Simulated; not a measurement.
The reference is CaSe in the rock salt structure (space group Fm-3m, No. 225; a = 5.869 Å). Axes: x, y, z lie along the cube axes.

All numbers come from DFT with PBEsol, PAW potentials and a 420 eV plane-wave cutoff, no SOC.

Perturbation: every lattice vector is stretched by 1.00 %, atoms relaxed at fixed cell.

### Question
Predict the stress tensor and what it implies for the stiffness.

### Answer
Stress of the strained cell less that of the base (GPa, compression positive):
```
  -1.46    0.00    0.00
   0.00   -1.46    0.00
   0.00    0.00   -1.46
```

Then B = −ΔP/(ΔV/V₀) with ΔV/V₀ = 0.0303 gives secant stiffness values (nonlinear terms included at this strain): B ≈ 48 GPa.

Stability against distortions was not tested.
